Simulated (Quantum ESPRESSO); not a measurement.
How a calculation on SiO2 (P3_221, 9 atoms in the cell) responds to its settings

```
SiO2
1.0
    4.87034     0.00000     0.00000
   -2.43517     4.21784     0.00000
    0.00000     0.00000     5.38057
Si O
3 6
Cartesian
 -1.14161   1.97732   1.79352
  1.29356   2.24052   0.00000
  2.28322   0.00000   3.58705
 -1.07722   3.08510   2.94759
  0.30201   1.74239   1.15406
  0.77521   3.60820   4.74111
  3.21038   0.60965   2.43299
  1.35795   1.13274   4.22651
  2.73718   2.47545   0.63946
```

Base run A: PBEsol, GBRV 1.5 ultrasoft (PBESOL) pseudopotentials run with Quantum ESPRESSO, self-consistent single point.

Its settings: ecutwfc = 40 Ry; ecutrho = 200 Ry; occupations = fixed; potentials = {Si: si_pbesol_v1.uspp.F.UPF, O: o_pbesol_v1.2.uspp.F.UPF}; K_POINTS = automatic 6 6 5 0 0 0; nbnd = 30; conv_thr = 1e-08 Ry; mixing_beta = 0.4.

The starting cell comes from a database of computed structures (which also holds hypothetical and non-ambient phases and stackings), without a prior relaxation at this level. Its lattice was rescaled by a random factor within 2.5 % of one. In the base run, with a pressure of about 9 GPa the cell is away from its equilibrium volume at this level.

ΔF is the free energy per atom less that of run A. 

Run A gave: pressure (GPa) 9.12; largest force (eV/Å) 0.546; gap on the mesh (eV) 6.052.

Runs:
- B: lattice scaled by 0.97
- C: lattice scaled by 0.97; ecutwfc: 40 Ry → 24 Ry; ecutrho: 200 Ry → 120 Ry
- D: lattice scaled by 0.985
- E: lattice scaled by 0.985; ecutwfc: 40 Ry → 24 Ry; ecutrho: 200 Ry → 120 Ry
- F: lattice scaled by 1.015
- G: lattice scaled by 1.015; ecutwfc: 40 Ry → 24 Ry; ecutrho: 200 Ry → 120 Ry
- H: lattice scaled by 1.03
- I: lattice scaled by 1.03; ecutwfc: 40 Ry → 24 Ry; ecutrho: 200 Ry → 120 Ry
- J: ecutwfc: 40 Ry → 24 Ry; ecutrho: 200 Ry → 120 Ry

What does run H change against A?

The free energy is nearly the same (within 1 meV/atom), the pressure goes from 9.12 to -7.71 GPa, the largest force goes from 0.546 to 0.425 eV/Å and the gap on the mesh goes from 6.052 to 5.399 eV.

What does run E change against A?

The free energy rises by 692 meV/atom, the pressure goes from 9.12 to -22.81 GPa, the largest force goes from 0.546 to 1.091 eV/Å and the gap on the mesh goes from 6.052 to 6.257 eV. The negative pressure is an artefact: 24 Ry is too low a cutoff for these pseudopotentials, and the incomplete basis adds a large Pulay stress. Most of the rise in energy also comes from the cutoff, not from the compression.

```csv
run,ΔF (meV/atom),pressure (GPa),largest force (eV/Å),gap on the mesh (eV)
A,0.00,9.12,0.546,6.052
B,138.0,33.74,1.850,6.609
C,775.9,-11.29,1.783,6.527
D,49.5,20.29,1.152,6.341
E,691.8,-22.81,1.091,6.257
F,-15.3,-0.12,0.066,5.738
G,630.7,-39.52,0.075,5.630
H,-0.84,-7.71,0.425,5.399
I,649.2,-45.51,0.421,5.310
J,645.4,-32.14,0.499,5.962
```
